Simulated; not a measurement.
**Li: biaxial strain −2.50 %, plane normal [111], relaxed out of plane**

The reference is Li in the bcc (W type) structure (space group Im-3m, No. 229; a = 3.435 Å; relaxed with 0.1 eV smearing). Axes: x, y, z lie along the cube axes.

The change: biaxial strain −2.50 %, plane normal [111], relaxed out of plane (Cartesian); in-plane vectors clamped, the third vector and the atoms free.

The values are results of PBE (plane waves to 420 eV, PAW, without spin-orbit coupling), not measurements. Γ-centred 27×27×27 mesh, Fermi–Dirac width 0.1 eV.

The space group becomes R-3m (No. 166) (base: Im-3m (No. 229)) and the shortest interatomic distance decreases by 6.1 pm (297.5 pm → 291.4 pm). The energy goes up by 2.6 meV/atom and the pressure (mean of the normal stresses, compression positive) goes from zero to 0.5 GPa. The band gap is still zero and the out-of-plane strain amounts to +1.38 %. The ratio −ε⊥/ε∥ comes out as 0.55 and the mean in-plane stress (compression positive) comes out as +0.8 GPa.

No phonon test of stability was made.

The program is a code for electronic structure.
